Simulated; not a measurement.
For L1₂ (Cu3Au-type) Pt3Co, r²SCAN-D4 (PAW) gives:

```
Item                          Value
-------------------  --------------
lattice parameter a         3.860 Å
bulk modulus                249 GPa
formation enthalpy   -0.137 eV/atom
moment on Co                2.28 μB
```

Q: What does r²SCANh (PAW) give for the same quantities?

A: 
- lattice constant a: 3.871 Å (goes up by 0.3 %)
- bulk modulus: 244 GPa (decreases by 2.0 %)
- formation enthalpy: -0.290 eV/atom (moves by -0.153 eV/atom)
- moment on Co: 2.41 μB (grows by 0.13 μB)

Changes are worked out from the printed values.

Unless a cell is named, each level is at its own relaxed cell (r²SCAN-D4 14.38, r²SCANh 14.50 Å³/atom).

Levels without +SOC leave out spin–orbit coupling, which shifts energies and cells of such heavy elements.

Spin-polarised runs: r²SCAN-D4 (parallel moments), r²SCANh (parallel moments). The moment on Co is that inside the atom's sphere; the cell's total is larger, since Pt carries parallel moments too.

The program's density-functional and Hartree–Fock values are scalar-relativistic unless marked +SOC, with PAW data made under PBE.
